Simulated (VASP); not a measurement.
# Sn: energy against the displacement of an atom

Sn (diamond, Fd-3m, 33.957 Å³/atom and stress up to 0.08 GPa in the relaxed cell, cube axes along x, y and z) under a displacement u of the Sn atom at (1.619, 1.619, 1.619) Å, one of 2 in the cell, and of all its periodic images, along (0, 0, 1). LDA in VASP (plane waves, PAW), 480 eV, 8×8×8 Γ-centred mesh, Methfessel-Paxton smearing 0.10 eV; the cell and the other atoms are held.

Here q stands for square of the displacement and y for E less E0.

| square of the displacement (Å²) | E less E0 (meV/cell) |
|---|---|
| 0.0000 | 0.0 |
| 0.0004 | 1.6 |
| 0.0016 | 6.3 |
| 0.0049 | 18.3 |
| 0.0324 | ? |

The 4 complete rows are fitted with a straight line, y against q. Means: q 0.0017250, y 6.55. About the means, the sum of products is 0.055195 and the sum of squares of q is 1.4827e-5; the slope is their ratio. Least squares gives y = 0.13 + 3722·q. Residuals (row less fit): -0.13, -0.02, 0.21, -0.07; standard error 0.18 (degrees of freedom: 2). By symmetry the energy is the same for u and −u; only positive u was run. Twice the slope, 7.44 ± 0.10 eV/Å², is an effective force constant of this zone-centre displacement over the fitted range; the smallest displacements alone give a stiffer one, so the residuals aren't pure scatter.

Task: What does the fit predict for y at q = 0.0324, and how far is the calculated value from it?

Result: y = 0.13 + 3722 × 0.0324 = 120.72 meV/cell. The calculation gives 119.0 meV/cell, 1.72 meV/cell below the prediction (1.4 % of the range of y in the table). The row lies outside the fitted rows, so this is an extrapolation. From the scatter of the fitted rows alone, a prediction at this place has a standard error of 1.48 meV/cell, so the miss is 1.2 times that.

A polynomial of degree 2 through the 6 other runs of the series gives 118.1 there. This level leaves no gap over 0.05 eV at displacement 0.000, 0.020, 0.040, 0.070, 0.180 Å. Without a gap, energy differences of a meV or so can depend on the k-mesh and smearing, of which only one setting was run, so the small miss can't be put down to anharmonicity alone. Sn is here grey tin, stable below 13 °C. Rows are the converged runs of the series near zero and its far end, less any whose ions stayed unrelaxed beside relaxed ones; series whose fitted rows scatter by over a few per cent of the range, as at a crossing or softening among them, aren't shown in this form. Most that stay on the fit to the last digits aren't either.
